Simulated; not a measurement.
Functionals compared on H on the unreconstructed (0001) surface of MoP (top plane Mo), one in a 2x2 cell, started at the site 'over P at depth 1.4 Å', in the program (plane waves, PAW). The structure was relaxed with PBE; the RPBE row is a single point on it, each with its references at the same level. Adsorption energies are per H atom, against the clean slab and half an H2 molecule. Cutoff 420 eV.

Model: 29-atom slab, 9.4 Å thick at the start under the adsorbate (thin: gaps and levels are the slab's own), 5x5x1 mesh, Fermi-Dirac 0.1 eV, dipole correction, 12 atoms held, the rest relaxed; symmetry of the start imposed; no spin, no spin-orbit, no U, no dispersion correction.

```csv
functional,adsorption energy (eV),work function of the top face (eV),change of the work function (eV),rough cost of the single point
PBE,-0.60,4.18,0.05,–
RPBE,-0.47,4.01,0.05,very roughly 60 core-seconds
```

The program is a quantum-chemistry and plane-wave code.
